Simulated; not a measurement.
## (MgSe)4/(HgSe)5 zinc blende (111) superlattice on GaSb (MgSe held in this type, which need not be the stable form)

A (111) superlattice of 4 double layers of MgSe and 5 of HgSe (both in the zinc blende type), in-plane lattice that of GaSb; the cell holds Mg4Se9Hg5 (MgSe held in this type, which need not be the stable form).

Method: PBE (plane waves to 420 eV, PAW). Scalar-relativistic, without spin–orbit coupling; with elements this heavy it can move edges by tenths of an eV. Its k-point mesh 9×9×1, Fermi–Dirac width 0.01 eV.

| Item | Value |
|---|---|
| period | 31.61 Å |
| in-plane lattice vector | 4.395 Å |
| strain of bulk MgSe held on this lattice, in plane and along the normal | +3.67 %, then -2.74 % |
| strain of bulk HgSe held on this lattice, in plane and along the normal | -0.72 %, then +0.60 % |
| PBE gap of the superlattice over the mesh and listed points off it | under 0.05 eV |

```xyz
18
Lattice="4.3949 0.0000 0.0000 -2.1974 3.8061 0.0000 0.0000 0.0000 31.6096" Properties=species:S:1:pos:R:3 pbc="T T T"
Mg     0.0000     0.0000    -0.0754
Se     0.0000     0.0000     2.5274
Mg     0.0000     2.5374     3.2964
Se     0.0000     2.5374     5.8950
Mg     2.1974     1.2687     6.6644
Se     2.1974     1.2687     9.2640
Mg     0.0000     0.0000    10.0207
Se     0.0000     0.0000    12.6253
Hg     0.0000     2.5374    13.5362
Se     0.0000     2.5374    16.2417
Hg     2.1974     1.2687    17.1620
Se     2.1974     1.2687    19.8709
Hg     0.0000     0.0000    20.7993
Se     0.0000     0.0000    23.5062
Hg     0.0000     2.5374    24.4356
Se     0.0000     2.5374    27.1424
Hg     2.1974     1.2687    28.0835
Se     2.1974     1.2687    30.8010
```
